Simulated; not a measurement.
## MoCr (model structure, Fm-3m, No. 225, 2 atoms in the cell)

Level of theory: PBE (PAW).

Run with plane-wave cutoff 520 eV, spin-polarised (started with a moment on Cr alone, ended with about 1.0 μB on Cr and a small opposite moment of about −0.2 μB on Mo), scalar-relativistic PAW data made under PBE.

Cell (relaxed at this level):

```
CELL_PARAMETERS angstrom
      0.00000     2.47707     2.47707
      2.47707     0.00000     2.47707
      2.47707     2.47707     0.00000
ATOMIC_POSITIONS crystal
  Cr 0.00000 0.00000 0.00000
  Mo 0.50000 0.50000 0.50000
```
Starting moments (μB, in the order of the record's atoms Cr Mo): 4.0 0.0.

bulk modulus: 175 GPa

Note: the magnetic order was assumed, not searched for or taken from measurement; the bulk modulus is −V dP/dV from two relaxed cells at ±2 % in volume; the moments ended far under their starting size, a low-moment state that need not be the lowest; the relaxation could raise the start's symmetry but not lower it, so the cell can be a saddle point.

Static lattice: no zero-point or thermal effects.

Cost of the cell relaxation alone on a shared machine: around 2.8 core-minutes (rough).

A model structure was made by putting elements into a prototype or built by hand; it is no filed structure, need not be a known phase, and can be a saddle point held by its symmetry.
